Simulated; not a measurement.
## Migration barriers: interstitial N in bcc Nb, neutral cell

System: interstitial N in bcc Nb (neutral cell). Computed with PBE, PAW (plane waves to 420 eV).

36-site cell at the relaxed PBE lattice, a 2×2×3 k-point mesh shifted by half a step, smearing 0.10 eV, spin-restricted, no finite-size correction. No zero-point or tunnelling terms. Sites that were not tried may lie lower.

Barriers: single points on a 3×3×4 k-point mesh shifted by half a step at the bands' geometries (they differ from the bands' own by up to 0.06 eV, and are uncertain by about as much).

| Route | Start site over the lowest site run (eV) | Hop (Å) | Forward barrier (eV) | Backward barrier (eV) | Neighbours at the start | Neighbours at the saddle | Saddle order | Forward, on the band's own sampling (eV) |
|---|---|---|---|---|---|---|---|---|
| direct jump of N between neighbouring octahedral sites, through the tetrahedral site, as the Nb neighbours relax | 0.00 | 1.65 | 1.23 | 1.23 | 2 Nb at 2.02, 4 Nb at 2.24 Å | 4 Nb at 2.02 Å | not checked, on a symmetry element | 1.29 |

Paths come from CI-NEB runs.  A band can be held on a symmetry element, so unchecked saddle points there may be too high.
